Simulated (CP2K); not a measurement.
# A short convergence ladder for In (I4/mmm, 1 atom in the cell)

```xyz
1
Lattice="3.3875 0.0000 0.0000 0.2508 3.3782 0.0000 -1.8191 -1.6891 2.3050" Properties=species:S:1:pos:R:3 pbc="T T T"
In     0.0000     0.0000     0.0000
```

Base method: PBE, GPW, DZVP-MOLOPT-SR-GTH basis, GTH-PBE potentials (GTH_POTENTIALS) (CP2K 2026.2).

Base settings: CUTOFF = 500 Ry; REL_CUTOFF = 50 Ry; SMEAR/METHOD = FERMI_DIRAC; ELECTRONIC_TEMPERATURE = 1160.45 K; KPOINTS/SCHEME = MONKHORST-PACK 7 7 7; XC_FUNCTIONAL = PBE; In/BASIS_SET = DZVP-MOLOPT-SR-GTH-q13; In/POTENTIAL = GTH-PBE-q13; METHOD = GPW; EPS_DEFAULT = 1e-11.

Core times come from one kind of shared machine, to one figure; runs under 30 s give none.

**The size of a vacancy's supercell**

On In (I4/mmm, 2 atoms in the cell), and larger cells.

In this ladder: GAMMA_CENTERED = T.

Steps: 2 x 1 x 1 supercell, one In atom taken out, nothing relaxed; 2 x 2 x 1 supercell, one In atom taken out, nothing relaxed; and so on, with the mesh thinned in proportion.

Only quantities that move along the ladder and can be compared are tabulated.

```tsv
atoms	unrelaxed vacancy energy (eV)	core time / last (rough)
2	0.413	0.4
4	0.486	0.6
8	0.397	1
```

Smallest size that holds the unrelaxed vacancy energy within 0.05 eV: not settled: the last two steps still differ by 0.089 eV, over half the tolerance, so the ladder does not show it.

On the base run: the starting cell has typed, rounded lattice constants, without a prior relaxation at this level. Its lattice was rescaled by up to half a per cent. Values carry the incompleteness of an atom-centred basis.
